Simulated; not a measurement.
Start of a relaxation of rock-salt PbS (0 0 1) on zinc-blende GaSb (0 0 1) (film strained to the substrate, started from cuts of the bulks and a machine-learned relaxation; slabs Ga5Sb6 and Pb4S4, which can lie off the formulas), prepared with a machine-learned potential:

```yaml
crystal:
  lattice:
    - [4.39298, 0.00000, 0.02974]
    - [0.00000, 4.39298, 0.00471]
    - [-1.99270, -0.33391, 28.99851]
  atoms:
    - { symbol: Ga, position: [0.10945, 0.01562, 0.19932] }
    - { symbol: Ga, position: [0.57704, 0.50301, 0.09172] }
    - { symbol: Ga, position: [0.20605, 0.03438, 0.41315] }
    - { symbol: Ga, position: [0.65656, 0.52511, 0.30648] }
    - { symbol: Ga, position: [0.74639, 0.53870, 0.52057] }
    - { symbol: Sb, position: [0.09871, 0.51160, 0.14612] }
    - { symbol: Sb, position: [0.56208, 0.99904, 0.03794] }
    - { symbol: Sb, position: [0.17973, 0.53028, 0.35954] }
    - { symbol: Sb, position: [0.63256, 0.02089, 0.25342] }
    - { symbol: Sb, position: [0.26277, 0.50542, 0.57448] }
    - { symbol: Sb, position: [0.72701, 0.03441, 0.46662] }
    - { symbol: Pb, position: [0.21796, 0.64170, 0.76019] }
    - { symbol: Pb, position: [0.69181, 0.12730, 0.65454] }
    - { symbol: Pb, position: [0.25090, 0.63407, 0.95827] }
    - { symbol: Pb, position: [0.74769, 0.14756, 0.85639] }
    - { symbol: S, position: [0.70760, 0.15936, 0.75241] }
    - { symbol: S, position: [0.16157, 0.68948, 0.65802] }
    - { symbol: S, position: [0.79206, 0.20147, 0.95179] }
    - { symbol: S, position: [0.24675, 0.66526, 0.85512] }
```

Method: PBE (plane waves to 420 eV, PAW). No spin–orbit coupling; the runs are not spin-polarised. Its k-point mesh 5×5×1, Fermi–Dirac width 0.05 eV.

Held fixed: cell quantities a, b, gamma; free forces relaxed under 0.04 eV/Å.

### Question
What does it relax into, and how much energy is released?

### Answer
The energy falls by 0.990 eV, and the end has space group P1.

```yaml
crystal:
  lattice:
    - [4.39135, 0.00178, 0.12336]
    - [0.00308, 4.38961, -0.17200]
    - [-1.37980, -1.50243, 29.83251]
  atoms:
    - { symbol: Ga, position: [0.15297, 0.93001, 0.20827] }
    - { symbol: Ga, position: [0.63646, 0.36680, 0.10326] }
    - { symbol: Ga, position: [0.17651, 0.05102, 0.41667] }
    - { symbol: Ga, position: [0.66534, 0.49327, 0.31251] }
    - { symbol: Ga, position: [0.68879, 0.64758, 0.52241] }
    - { symbol: Sb, position: [0.14194, 0.39871, 0.15658] }
    - { symbol: Sb, position: [0.63945, 0.83568, 0.05231] }
    - { symbol: Sb, position: [0.17154, 0.52033, 0.36469] }
    - { symbol: Sb, position: [0.65876, 0.96164, 0.26051] }
    - { symbol: Sb, position: [0.19404, 0.45850, 0.56555] }
    - { symbol: Sb, position: [0.68301, 0.10539, 0.46890] }
    - { symbol: Pb, position: [0.21530, 0.66217, 0.75260] }
    - { symbol: Pb, position: [0.70037, 0.15598, 0.64738] }
    - { symbol: Pb, position: [0.29554, 0.77151, 0.95780] }
    - { symbol: Pb, position: [0.69935, 0.20093, 0.85303] }
    - { symbol: S, position: [0.71160, 0.22575, 0.73958] }
    - { symbol: S, position: [0.20338, 0.72355, 0.64501] }
    - { symbol: S, position: [0.70258, 0.25995, 0.94357] }
    - { symbol: S, position: [0.23776, 0.71589, 0.84543] }
```
